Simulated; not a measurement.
**A computed series for Ge: response to strain**

The reference is Ge in the diamond structure (space group Fd-3m, No. 227; a = 5.762 Å). Axes: x, y, z lie along the cube axes.

Strains are applied to the cell and any free atomic positions relax; under biaxial strain the out-of-plane vector relaxes too.

The values are results of PBE/PAW, no SOC, earlier PAW set, not measurements.

Notes on the quantities. pressure: mean of the normal stresses, compression positive.

| change | space group | band gap | pressure |
|---|---|---|---|
| base | Fd-3m (No. 227) | zero | 0.0 GPa |
| biaxial strain −2.41 %, plane normal [001], relaxed out of plane | I4_1/amd (No. 141) | zero | 2.0 GPa |
| biaxial strain +1.70 %, plane normal [001], relaxed out of plane | I4_1/amd (No. 141) | zero | -1.2 GPa |
| biaxial strain −4.24 %, plane normal [110], relaxed out of plane | Imma (No. 74) | zero | 4.4 GPa |
| isotropic strain −5.25 % | Fd-3m (No. 227) | 0.40 eV | 14.0 GPa |
| isotropic strain −4.93 % | Fd-3m (No. 227) | 0.41 eV | 12.8 GPa |
| isotropic strain −0.37 % | Fd-3m (No. 227) | zero | 0.7 GPa |
| uniaxial strain ε_xx = +0.30 % | I4_1/amd (No. 141) | zero | -0.2 GPa |
| uniaxial strain ε_xx = +1.66 % | I4_1/amd (No. 141) | zero | -0.9 GPa |
| uniaxial strain ε_zz = +0.54 % | I4_1/amd (No. 141) | zero | -0.3 GPa |

No phonon test of stability was made. A zero or small gap of Ge can be the functional's error rather than a property of the material.
